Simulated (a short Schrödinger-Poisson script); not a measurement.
MOS inversion layer, ZrO2 on p-type Si(100)

Stack: MOS inversion layer, ZrO2 on p-type Si(100), at 300 K.

| layer | material | thickness (nm) | Na (cm⁻³) |
|---|---|---|---|
| 1 | ZrO2 | 10.7 | - |
| 2 | Si | 620 | 1.2e17 |

The device is made up for the run: typed textbook-type constants, with dimensions and the other settings drawn at random. ZrO2: permittivity 25, conduction-band edge (eV) 1.45, gap (eV) 5.7, electron mass (mₑ) 0.3. Si: permittivity 11.7, conduction-band edge (eV) 0, gap (eV) 1.124, Nv at 300 K (cm⁻³) 3.1e19.

Channel valleys (confinement mass, in-plane density-of-states mass, number): Δ2 0.916, 0.19, 2; Δ4 0.19, 0.417, 4. At the gate the conduction-band edge of layer 1 lies 1.52 eV − eVg above the Fermi level of the channel; the field vanishes at the back. Gaps are held at their typed values at every temperature. Mesh 0.03 nm at interfaces.

From a short Schrödinger-Poisson script (our own, NumPy): 1D Poisson equation in equilibrium, electrons quantum, Hartree (BenDaniel-Duke, 12 states a valley, the channel's in-plane mass for all, wave functions ending at the dielectric), parabolic valleys, classical holes, full ionisation, no traps, pinning or gate leakage.

| Vg (V) | electrons (cm⁻²) | C (μF/cm²) | Δ2 E0 (meV) | Δ2 E1 (meV) | Δ4 E0 (meV) | Δ4 E1 (meV) |
|---|---|---|---|---|---|---|
| -0.05 | 5.23e8 | 0.112 | 256.1 | 294.6 | 291.6 | 355.5 |
| 0 | 3.03e9 | 0.122 | 210.0 | 249.4 | 246.3 | 311.7 |
| 0.05 | 1.69e10 | 0.188 | 164.9 | 205.3 | 202.1 | 268.9 |
| 0.1 | 7.89e10 | 0.422 | 124.3 | 165.9 | 162.7 | 230.9 |
| 0.15 | 2.46e11 | 0.772 | 93.6 | 137.1 | 133.9 | 203.8 |
| 0.2 | 5.19e11 | 1.03 | 72.6 | 118.6 | 115.4 | 187.0 |
| 0.25 | 8.60e11 | 1.19 | 57.6 | 106.5 | 103.3 | 176.6 |
| 0.3 | 1.24e12 | 1.29 | 46.2 | 98.0 | 94.7 | 169.6 |
| 0.35 | 1.66e12 | 1.36 | 36.9 | 91.6 | 88.3 | 164.7 |
| 0.4 | 2.09e12 | 1.41 | 29.1 | 86.5 | 83.3 | 161.0 |
| 0.45 | 2.53e12 | 1.45 | 22.2 | 82.4 | 79.2 | 158.1 |
| 0.5 | 2.99e12 | 1.49 | 16.2 | 78.9 | 75.7 | 155.8 |
| 0.55 | 3.46e12 | 1.51 | 10.7 | 76.0 | 72.8 | 153.9 |
| 0.6 | 3.94e12 | 1.54 | 5.6 | 73.4 | 70.2 | 152.3 |
| 0.65 | 4.42e12 | 1.56 | 0.9 | 71.1 | 67.9 | 150.9 |
| 0.7 | 4.90e12 | 1.57 | -3.5 | 69.0 | 65.8 | 149.7 |
| 0.75 | 5.40e12 | 1.59 | -7.7 | 67.1 | 63.9 | 148.6 |
| 0.8 | 5.89e12 | 1.60 | -11.7 | 65.3 | 62.2 | 147.7 |
| 0.85 | 6.39e12 | 1.61 | -15.5 | 63.7 | 60.6 | 146.9 |
| 0.9 | 6.90e12 | 1.62 | -19.1 | 62.2 | 59.1 | 146.1 |
| 0.95 | 7.40e12 | 1.63 | -22.7 | 60.7 | 57.7 | 145.4 |

Subbands count from the Fermi level.
